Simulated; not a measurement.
## A computed series for GaP: response to strain

Consider GaP in the zinc blende structure (space group F-43m, No. 216; a = 5.438 Å). Axes: x, y, z lie along the cube axes.

Strains are applied to the cell and any free atomic positions relax; under biaxial strain the out-of-plane vector relaxes too.

Level of theory: PBEsol, spin-orbit coupling left out.

Candidates:
(a) biaxial strain +2.07 %, plane normal [001], relaxed out of plane
(b) uniaxial strain ε_zz = +0.99 %
(c) strain tensor (xx, yy, zz, yz, xz, xy) = (+2.52, −0.54, −1.02, −0.44, +1.29, −0.62) %
(d) uniaxial strain ε_xx = −4.90 %

For the base:

Band gap: 1.45 eV

Task: Order them by band gap, lowest first.

Result: (d) uniaxial strain ε_xx = −4.90 % (0.89 eV), (a) biaxial strain +2.07 %, plane normal [001], relaxed out of plane (1.14 eV), (c) strain tensor (xx, yy, zz, yz, xz, xy) = (+2.52, −0.54, −1.02, −0.44, +1.29, −0.62) % (1.21 eV), (b) uniaxial strain ε_zz = +0.99 % (1.43 eV)

No phonon test of stability was made.
